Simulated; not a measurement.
Cr2C, response to strain

Take Cr2C (space group P-3m1, No. 164; a = 2.7975 Å, c = 4.2181 Å; not spin-polarised; a cell from a computed database, its experimental status unchecked; relaxed with 0.1 eV smearing) as the base. Axes: x lies along a and z along c of the hexagonal cell.

Strains are applied to the cell and any free atomic positions relax; under biaxial strain the out-of-plane vector relaxes too; under stress the whole cell relaxes.

Method: plane-wave PAW DFT at the PBEsol level (unnamed code 420 eV), no spin-orbit coupling.

Notes on the quantities. pressure: mean of the normal stresses, compression positive.

```json
[
 {"variant": "base", "shortest interatomic distance": "1.936 Å", "pressure": "0.0 GPa"},
 {"variant": "biaxial strain −1.09 %, plane normal [001], relaxed out of plane", "shortest interatomic distance": "1.929 Å", "pressure": "4.0 GPa"},
 {"variant": "biaxial strain +1.00 %, plane normal [001], relaxed out of plane", "shortest interatomic distance": "1.942 Å", "pressure": "-3.4 GPa"},
 {"variant": "biaxial strain +1.52 %, plane normal [001], relaxed out of plane", "shortest interatomic distance": "1.946 Å", "pressure": "-5.1 GPa"},
 {"variant": "biaxial strain +4.27 %, plane normal [001], relaxed out of plane", "shortest interatomic distance": "1.966 Å", "pressure": "-13.1 GPa"},
 {"variant": "tensor shear ε_xy = −3.06 %", "shortest interatomic distance": "1.912 Å", "pressure": "0.7 GPa"},
 {"variant": "uniaxial stress, 3 GPa compression along z", "shortest interatomic distance": "1.934 Å", "pressure": "–"}
]
```

Stability under load was not tested beyond the relaxation. Starting moments died away, wholly or in part, for the base; another magnetic solution may exist. The final runs are not spin-polarised.
